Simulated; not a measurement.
Starting geometry of a relaxation of a model of partly ordered Si41 on bcc W (110), as a machine-learned potential (CHGNet) left it. It is a model cell: composition and starting density were chosen by hand.

```
CELL_PARAMETERS angstrom
      9.55287     0.00000     0.00000
      0.00000     9.00653     0.00000
      0.00000     0.00000    17.47432
ATOMIC_POSITIONS crystal
  W  0.00045 0.99513 0.01388
  W  0.15832 0.25411 0.01784
  W  0.99501 0.51443 0.01327
  W  0.17086 0.75303 0.01374
  W  0.32877 0.00274 0.01537
  W  0.48997 0.25650 0.01421
  W  0.33282 0.50289 0.01413
  W  0.49956 0.75930 0.01235
  W  0.66346 0.01385 0.01364
  W  0.84099 0.25508 0.01399
  W  0.66217 0.49661 0.01425
  W  0.81925 0.75446 0.01125
  W  0.16455 0.00464 0.14698
  W  0.99892 0.25534 0.14685
  W  0.16497 0.50496 0.14707
  W  0.99543 0.75392 0.14168
  W  0.49556 0.00297 0.14723
  W  0.33058 0.25409 0.14622
  W  0.49698 0.50608 0.14607
  W  0.33285 0.75290 0.14582
  W  0.83063 0.00383 0.14437
  W  0.66406 0.25417 0.14278
  W  0.82949 0.50486 0.14498
  W  0.66323 0.75455 0.14487
  W  0.99776 0.01298 0.27526
  W  0.17488 0.25915 0.27691
  W  0.99550 0.49869 0.28025
  W  0.15759 0.75233 0.27123
  W  0.32116 0.99599 0.28417
  W  0.49962 0.24983 0.27263
  W  0.33694 0.50786 0.28314
  W  0.50029 0.75621 0.27891
  W  0.66454 0.00026 0.27809
  W  0.82507 0.25546 0.27320
  W  0.66064 0.50717 0.27737
  W  0.83817 0.75379 0.27348
  Si 0.53918 0.45064 0.52381
  Si 0.55872 0.93573 0.52572
  Si 0.49422 0.94572 0.39349
  Si 0.16991 0.55740 0.90136
  Si 0.99734 0.23924 0.38194
  Si 0.61515 0.68891 0.56972
  Si 0.81654 0.45005 0.39041
  Si 0.02367 0.08456 0.49042
  Si 0.48909 0.06739 0.90319
  Si 0.13633 0.92937 0.39377
  Si 0.93620 0.45125 0.57316
  Si 0.83912 0.05099 0.90239
  Si 0.30899 0.31198 0.90104
  Si 0.99576 0.77159 0.90481
  Si 0.16319 0.06543 0.90296
  Si 0.63451 0.47700 0.80020
  Si 0.36825 0.47895 0.69981
  Si 0.16916 0.45910 0.39248
  Si 0.49970 0.85078 0.79093
  Si 0.32001 0.73185 0.38610
  Si 0.34644 0.19300 0.38942
  Si 0.55402 0.65324 0.70437
  Si 0.50441 0.42258 0.39108
  Si 0.12853 0.32909 0.51275
  Si 0.66143 0.83993 0.89644
  Si 0.66630 0.19318 0.38765
  Si 0.33223 0.82366 0.89670
  Si 0.34546 0.33561 0.58525
  Si 0.00592 0.32806 0.90118
  Si 0.82225 0.55368 0.89983
  Si 0.73190 0.30668 0.57314
  Si 0.76453 0.08914 0.50283
  Si 0.44474 0.29934 0.78798
  Si 0.41134 0.08153 0.60615
  Si 0.00368 0.68775 0.39076
  Si 0.67843 0.70616 0.38688
  Si 0.51589 0.07988 0.72766
  Si 0.83764 0.94376 0.38704
  Si 0.66996 0.27160 0.90632
  Si 0.83643 0.63585 0.49753
  Si 0.49773 0.57284 0.90372
```

The numbers are results of PBE, scalar-relativistic without spin-orbit coupling (plane waves to 420 eV, PAW), not measurements. Sampling: a 2×2×1 Γ-centred mesh; Fermi-Dirac width 0.1 eV; no spin polarisation. The cell may change along c alone.

Neighbours within W-W 3.44 Å, W-Si 2.98 Å, Si-Si 2.74 Å count as bonded.

What does the relaxation do?

The energy falls by 54 meV/atom in 48 steps, and the largest force component goes from 1.74 to 0.016 eV/Å. Self-consistency was reached. The volume changes by -1.8 %, to 1476.1 Å³ (the energy change holds a step of up to some meV/atom where a fresh plane-wave basis is taken at the new cell). Stress components of up to 0.7 GPa stay. Mean coordination at one set of cut-offs (metal atoms count anions alone where O, N, F or Cl are present; crystal and film together): W 13.39 to 13.33, Si 5.02 to 5.02.

Which 12 atoms move most, and how (Å, apart from the cell's own change and a common shift)?


| atom | dx | dy | dz |
|---|---|---|---|
| Si44 | 1.57 | 0.50 | 0.21 |
| Si73 | -1.51 | -0.05 | 0.06 |
| Si67 | 0.56 | 0.57 | -0.77 |
| Si47 | 0.21 | 0.43 | 0.58 |
| Si60 | 0.15 | 0.65 | 0.26 |
| Si53 | -0.52 | 0.34 | 0.07 |
| Si41 | 0.03 | -0.55 | 0.20 |
| Si65 | -0.01 | -0.53 | -0.13 |
| Si69 | -0.37 | 0.14 | -0.27 |
| Si70 | -0.36 | 0.23 | -0.18 |
| Si43 | 0.25 | -0.36 | 0.06 |
| Si64 | 0.21 | 0.38 | 0.07 |
